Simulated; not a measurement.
# Cr3Ru under a change: tensor shear ε_xz = +0.62 %

Take Cr3Ru in the A15 (Cr3Si type) structure (space group Pm-3n, No. 223; a = 4.572 Å; non-magnetic; a cell from a computed database, its experimental status unchecked) as the base. Axes: x, y, z lie along the cube axes.

It is then changed as follows: a pure shear with ε_xz = ε_zx = 0.0062, atoms relaxed at fixed cell.

Level of theory: PBEsol/PAW, scalar-relativistic without spin-orbit coupling. k-mesh 10×10×10 (Γ-centred); smearing 0.05 eV (Fermi–Dirac).

The volume per atom is still 11.95 Å³ and the space group goes from Pm-3n (No. 223) to Cccm (No. 66). The shortest interatomic distance is still 2.286 Å and the energy increases by 0.6 meV/atom. The pressure (mean of the normal stresses, compression positive) remains 0.0 GPa and the band gap remains zero. The stress (xx, yy, zz, yz, xz, xy; compression positive) is (0.0, 0.0, 0.0, 0.0, -1.3, 0.0) GPa (rough).

Without a gap, meshes like the base's 10×10×10 leave anisotropic stresses uncertain by several tenths of a GPa, and small strain energies with them. The cells carry an imposed strain or load. Whether these cells are dynamically stable was not tested. Starting moments died away, wholly or in part, for the base; another magnetic solution may exist. All final runs are without spin polarisation.
